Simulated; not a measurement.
# Ge: response to strain

Start from Ge (space group P6_3/mmc, No. 194; a cell from a computed database, its experimental status unchecked).

```
Ge
1.0
    4.06067     0.00000     0.00000
   -2.03033     3.51664     0.00000
    0.00000     0.00000     6.69073
Ge
4
Direct
  0.66667   0.33333   0.06274
  0.33333   0.66667   0.93726
  0.33333   0.66667   0.56274
  0.66667   0.33333   0.43726
```

Cartesian axes are those of the cell as printed.

Strains are applied to the cell and any free atomic positions relax; under biaxial strain the out-of-plane vector relaxes too; under stress the whole cell relaxes.

Levels (PAW, earlier PAW set): PBE (420 eV, spin-orbit coupling left out); r2SCAN (500 eV, spin-orbit coupling left out).

The base cell above is that of PBE; each level relaxes its own structures.

```tsv
case	shortest interatomic distance, PBE	shortest interatomic distance, r2SCAN
biaxial strain −0.73 %, plane normal [001], relaxed out of plane	247.8 pm	243.9 pm
biaxial strain +0.25 %, plane normal [001], relaxed out of plane	249.5 pm	245.6 pm
biaxial strain +0.72 %, plane normal [001], relaxed out of plane	250.3 pm	246.4 pm
uniaxial stress, 0.5 GPa tension along x	249.1 pm	245.2 pm
uniaxial stress, 5 GPa tension along x	249.6 pm	245.6 pm
strain tensor (xx, yy, zz, yz, xz, xy) = (+0.73, +1.47, −0.71, −2.43, −1.53, +0.44) %	249.3 pm	245.5 pm
uniaxial stress, 5 GPa compression along x	245.6 pm	242.3 pm
strain tensor (xx, yy, zz, yz, xz, xy) = (−0.57, +0.86, −0.42, +0.35, +1.68, −1.46) %	246.8 pm	242.8 pm
strain tensor (xx, yy, zz, yz, xz, xy) = (−1.87, −1.31, −0.80, −0.45, +0.33, −0.05) %	245.2 pm	241.4 pm
uniaxial stress, 3 GPa compression along x	246.8 pm	243.3 pm
strain tensor (xx, yy, zz, yz, xz, xy) = (+1.63, −0.94, −1.71, −1.18, +0.14, +0.45) %	247.0 pm	243.1 pm
```

PBE lies above r2SCAN in every row, by 3.4 pm to 4.0 pm. Near ties aside, they put the cases in the same order.

Beyond what the load breaks, stability against distortions was not tested. This is not the structure that Ge has at room temperature and ambient pressure.
